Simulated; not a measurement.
ZnS: response to strain

Base system: ZnS in the wurtzite structure (space group P6_3mc, No. 186; a = 3.845 Å, c = 6.306 Å). Axes: x lies along a and z along c of the hexagonal cell.

Strains are applied to the cell and any free atomic positions relax; under biaxial strain the out-of-plane vector relaxes too.

Computed with PBE, PAW, 420 eV (no spin-orbit coupling), earlier PAW set.

Notes on the quantities. pressure: mean of the normal stresses, compression positive; energy relative to the base: free energy F.

| variant | electron mass | pressure | shortest interatomic distance | energy relative to the base | band gap |
|---|---|---|---|---|---|
| base | 0.16 mₑ along c, 0.18 mₑ across (at Γ) | 0.00 GPa | 2.357 Å | 0 meV/atom | 2.07 eV |
| biaxial strain −4.65 %, plane normal [001], relaxed out of plane | 0.13 mₑ out of plane, 0.22 mₑ in plane (at Γ) | 5.11 GPa | 2.303 Å | – | 1.99 eV |
| biaxial strain −2.77 %, plane normal [001], relaxed out of plane | 0.14 mₑ out of plane, 0.20 mₑ in plane (at Γ) | 2.90 GPa | 2.322 Å | – | 2.07 eV |
| isotropic strain −2.37 % | 0.17 mₑ along c, 0.19 mₑ across (at Γ) | 5.84 GPa | 2.302 Å | +24 meV/atom | 2.40 eV |
| uniaxial strain ε_xx = −0.94 % | 0.16 mₑ along z, 0.18 mₑ across (at Γ) | 0.66 GPa | 2.348 Å | +0.6 meV/atom | 2.08 eV |
| uniaxial strain ε_xx = +4.01 % | 0.17 mₑ along y, 0.16 mₑ across (at Γ) | -2.48 GPa | 2.378 Å | +11 meV/atom | 1.87 eV |
| uniaxial strain ε_yy = +0.70 % | 0.16 mₑ along z, 0.18 mₑ across (at Γ) | -0.47 GPa | 2.362 Å | +0.3 meV/atom | 2.04 eV |
| uniaxial strain ε_yy = +0.88 % | 0.16 mₑ along z, 0.18 mₑ across (at Γ) | -0.59 GPa | 2.363 Å | +0.6 meV/atom | 2.03 eV |
| uniaxial strain ε_zz = −0.82 % | 0.16 mₑ along z, 0.18 mₑ across (at Γ) | 0.59 GPa | 2.351 Å | +0.6 meV/atom | 2.13 eV |
| tensor shear ε_yz = +1.84 % | 0.16 mₑ along z, 0.18 mₑ across (at Γ) | 0.00 GPa | 2.350 Å | +2.4 meV/atom | 2.02 eV |

Effective masses come from finite differences of ±0.01 Å⁻¹. Stability against distortions was not tested.
